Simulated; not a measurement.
Worked example: self-consistent single point of YAl2Ge2 (P1, 5 atoms in the cell) in the unnamed code.

Method: PBEsol with spin-orbit coupling, PAW files made with PBE (plane waves; the unnamed code).

```
CELL_PARAMETERS angstrom
      4.29086     0.00000     0.00000
     -2.14543     3.71599     0.00000
      0.00000     0.00000     6.62146
ATOMIC_POSITIONS crystal
  Y  0.00183 0.00523 0.00413
  Al 0.66517 0.33310 0.34699
  Al 0.33122 0.66646 0.64768
  Ge 0.66820 0.33701 0.74238
  Ge 0.33358 0.65820 0.25881
```

Reference input (self-consistent single point, DFT, PBEsol, plane waves, PAW files made with PBE): kpoints.mp_grid.grid = 5 5 3; hamiltonian.xc = pbesol; hamiltonian.pseudopotentials = {kind: paw} (an earlier, softer set of the program's PAW files); scf.occupations.method = fermi_dirac; scf.occupations.width = 0.1 eV. This run's input differs from it in these lines:

Unnamed-code input:
```diff
@@ -16,3 +16,6 @@
   xc: pbesol
-  pseudopotentials: { paw: { folder: ./paw }, kind: paw }
+  pseudopotentials: { paw: { folder: ./paw }, kind: paw_fr }
+magnetization:
+  noncollinear: true
+  spin_orbit: true
 scf:
```

The program printed (abridged):

```
SCF iter   1: F=—  HF=-13355.053179 eV  |F-HF|=—  |Δ(HF+E_count)|=         —  Δρ=3.44e-2  dr2=3.18e0  dr2_m=0.00e0 (ungated)  ethr=3.10e-3  |M|=0.00e0 ∫|m|=0.00e0 μB  |m|>n=0.0e0 m-floor=0.0e0 τ_xc=0.0e0  β_m=0.30  ⟨swp⟩=5.9  Hψ=9746  notcnv=0  defer=3
all-band conjugate gradients solve this SCF's bands
preconditioner: auto → Kerker (q_TF=auto, 2.367 Å⁻¹)
spin=Noncollinear: Kerker preconditioning applied to the charge; magnetization (m_x, m_y, m_z) channels mix plain (no charge-response kernel on spin).
   [... lines left out ...]
SCF iter   9: F=—  HF=-13354.414061 eV  |F-HF|=—  |Δ(HF+E_count)|=   1.35e-6  Δρ=1.05e-5  dr2=1.23e-7  dr2_m=0.00e0 (ungated)  ethr=6.68e-9  |M|=0.00e0 ∫|m|=0.00e0 μB  |m|>n=0.0e0 m-floor=0.0e0 τ_xc=0.0e0  β_m=0.94  ⟨swp⟩=2.0  Hψ=3804  notcnv=0
SCF iter  10: F=-13354.414061 eV  HF=-13354.414061 eV  |F-HF|=4.20e-9  |Δ(HF+E_count)|=   3.30e-8  Δρ=2.68e-6  dr2=9.87e-9  dr2_m=0.00e0 (ungated)  ethr=2.22e-10  |M|=0.00e0 ∫|m|=0.00e0 μB  |m|>n=0.0e0 m-floor=0.0e0 τ_xc=0.0e0  ⟨swp⟩=6.1  Hψ=7556  notcnv=0
SCF 1 converged in 10 iterations: F = -13354.414061 eV  dr2 = 9.87e-9
Magnetization: |M| = 0.0000 μB,  M = (+0.0000, +0.0000, +0.0000) μB
Absolute magnetization: 0.0000 μB (∫|m|)
  site 0: m = (+0.0000, +0.0000, +0.0000) μB, |m| = 0.0000 μB  (R = 1.22 Å)
  site 1: m = (+0.0000, +0.0000, +0.0000) μB, |m| = 0.0000 μB  (R = 1.04 Å)
  site 2: m = (+0.0000, +0.0000, +0.0000) μB, |m| = 0.0000 μB  (R = 1.05 Å)
  site 3: m = (+0.0000, +0.0000, +0.0000) μB, |m| = 0.0000 μB  (R = 1.05 Å)
  site 4: m = (+0.0000, +0.0000, +0.0000) μB, |m| = 0.0000 μB  (R = 1.04 Å)
Free energy (F): -13354.414061 eV
Internal energy: -13354.376040 eV  (E = F + TS)
E sigma→0 (E₀):  -13354.395051 eV
Entropy (-TS):   -0.038021 eV (-7.604 meV/atom)
Fermi energy:    9.430647 eV
--- Forces (eV/Å), atoms counted from 1 ---
   [... lines left out ...]
  atom   5  Ge    -0.20243256     0.30170801     0.02825194
--- Stress (GPa, compression-positive) ---
       -1.913246      -0.114564       0.046404
       -0.114564      -2.387363      -0.060319
        0.046404      -0.060318      -3.372894
  P = ⅓ Tr σ = -2.5578 GPa (-25.578 kbar)
  The stress holds the Pulay correction. Without it, at fixed plane waves, as pw.x and ABINIT print it: P = -2.5793 GPa
```

The run converged in 10 iterations. Against the reference run the pressure moves little (-2.55 to -2.56 GPa) and the largest force stays at 0.367 eV/Å.

The starting cell comes from a database of computed structures (which also holds hypothetical and non-ambient phases and stackings), without a prior relaxation at this level. Its atoms were displaced at random from the sites of space group no. 164. The unnamed code's pressure includes its estimate of the finite-basis (Pulay) stress.

Cost on one core of a shared machine: roughly 70 s.
